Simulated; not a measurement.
```yaml
crystal:
  lattice:
    - [4.06417, 0.00000, 0.00000]
    - [0.00000, 4.06417, 0.00000]
    - [0.00000, 0.00000, 33.00202]
  atoms:
    - { symbol: Al, position: [0.00000, 0.00000, 0.00219] }
    - { symbol: P, position: [0.50000, 0.00000, 0.04216] }
    - { symbol: Al, position: [0.50000, 0.50000, 0.08207] }
    - { symbol: P, position: [0.00000, 0.50000, 0.12191] }
    - { symbol: Al, position: [0.00000, 0.00000, 0.16177] }
    - { symbol: P, position: [0.50000, 0.00000, 0.20161] }
    - { symbol: Al, position: [0.50000, 0.50000, 0.24147] }
    - { symbol: P, position: [0.00000, 0.50000, 0.28130] }
    - { symbol: Al, position: [0.00000, 0.00000, 0.32117] }
    - { symbol: P, position: [0.50000, 0.00000, 0.36100] }
    - { symbol: Al, position: [0.50000, 0.50000, 0.40079] }
    - { symbol: P, position: [0.00000, 0.50000, 0.44045] }
    - { symbol: Ga, position: [0.00000, 0.00000, 0.48092] }
    - { symbol: As, position: [0.50000, 0.00000, 0.52437] }
    - { symbol: Ga, position: [0.50000, 0.50000, 0.56776] }
    - { symbol: As, position: [0.00000, 0.50000, 0.61123] }
    - { symbol: Ga, position: [0.00000, 0.00000, 0.65472] }
    - { symbol: As, position: [0.50000, 0.00000, 0.69820] }
    - { symbol: Ga, position: [0.50000, 0.50000, 0.74170] }
    - { symbol: As, position: [0.00000, 0.50000, 0.78520] }
    - { symbol: Ga, position: [0.00000, 0.00000, 0.82870] }
    - { symbol: As, position: [0.50000, 0.00000, 0.87217] }
    - { symbol: Ga, position: [0.50000, 0.50000, 0.91566] }
    - { symbol: As, position: [0.00000, 0.50000, 0.95918] }
```

Levels used, each named beside its values: PBE (plane waves to 420 eV, PAW); HSE06 (plane waves to 420 eV, PAW). Geometries and values that name no level are of the first. No spin–orbit coupling; PBE gaps are too small against experiment. Its k-point mesh 8×8×1, Fermi–Dirac width 0.01 eV. HSE06 ran on meshes of its own (5×5×4); its edges and gaps are taken over the mesh and over extra points off it, mostly where PBE has its edges.

Task: This cell holds two materials in layers. Name them, and give its gap and band alignment.

Result: A (001) superlattice of 6 double layers of AlP and 6 of GaAs (both in the zinc blende type), in-plane lattice that of GaAs; the cell holds Al6P6Ga6As6; its two interfaces are unlike, and offsets are their mean. Offsets are the edge of GaAs less that of AlP.
- strain of bulk AlP held on this lattice, in plane and along the normal = +4.35 %, then -4.48 %
- PBE gap of the superlattice over the mesh and listed points off it = 0.84 eV
- valence offset, GaAs less AlP (PBE) = +0.57 eV
- conduction offset, GaAs less AlP (PBE) = -0.48 eV
- valence offset, GaAs less AlP (HSE06 edges on the PBE line-up) = +0.64 eV
- conduction offset, GaAs less AlP (HSE06 edges on the PBE line-up) = -0.23 eV
